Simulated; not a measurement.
MoS2 (P6₃/mmc, No. 194, 6 atoms in the cell; start mp-1018809; 2Ha stacking with Mo directly above Mo, not the 2Hc stacking of natural molybdenite) was calculated with PBE-D3(BJ) (plane waves, PAW).

Settings: plane-wave cutoff 500 eV, 18×18×4 k mesh (along the axes of the cell as run), Fermi–Dirac smearing 0.05 eV, no spin polarisation, scalar-relativistic PAW data made under PBE.

Cell (relaxed at this level):

```
MoS2
1.0
    3.15599     0.00000     0.00000
   -1.57799     2.73317     0.00000
    0.00000     0.00000    12.12486
Mo S
2 4
Direct
  0.00000   0.00000   0.25000
  0.00000   0.00000   0.75000
  0.33333   0.66667   0.37884
  0.66667   0.33333   0.62116
  0.66667   0.33333   0.87884
  0.33333   0.66667   0.12116
```

Give the computed band gap.


band gap: 0.84 eV (on the SCF k mesh)

Note: the relaxation could not lower the start's symmetry, so the cell can be a saddle point above a distorted one.

Spin–orbit coupling is not included.

Static lattice: no zero-point or thermal effects.

A start named mp-… is a Materials Project structure, which need not be a measured phase.
